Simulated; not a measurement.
Lattice thermal conductivity (direction average) of AlAs in the zinc blende structure from the linearised phonon Boltzmann equation (three-phonon plus isotope scattering), PBEsol density-functional theory (plane waves, PAW); third-order constants from a 54-atom supercell out to 5.2 Å, harmonic mesh 6×6×6, k mesh 6×6×6, scattering mesh 15×15×15. Dynamical quadrupoles are not included in the interpolation of the phonons between the solved wave vectors. Unless called populations, κ holds the coherence term between modes besides the Boltzmann populations.

| T (K) | κ (W/m/K) |
|---|---|
| 200 | ? |
| 250 | 102 |
| 300 | 83.7 |
| 400 | 61.7 |
| 500 | 49.0 |
| 600 | 40.7 |
| 800 | 30.4 |
| 1000 | 24.3 |

**Question.** Fit a power law y = A x^b to κ (y) against T (x) over the rows shown, predict the withheld row, and say how far to trust it.

**Answer.** With u = ln x and v = ln y, the means are 6.203 and 3.911, Σ(u−ū)(v−v̄) = -1.576 and Σ(u−ū)² = 1.525, so the slope is -1.03 and the intercept 10.32. The largest residual of the fit is 0.98. At x = 200 it predicts 127; the computed value is 132, so the extrapolation misses by -4.8 (-3.6 %). The form of the fit is imposed, not derived, and one withheld row is a single test of it.

Computed at 300 K against measurement: lattice thermal conductivity 83.7 computed, 98 measured W/(m K) (-15 %; Cormac Toher, Corey Oses, Jose J. Plata et al., Physical Review Materials (2017), arXiv:1611.05714).  

The result is for a perfect infinite crystal and omits four-phonon processes.

The crystal is held in this phase throughout; melting and phase transitions are not modelled.

The PAW data sets were generated under PBE and serve the other functionals too.

The program is a quantum-chemistry and plane-wave code.
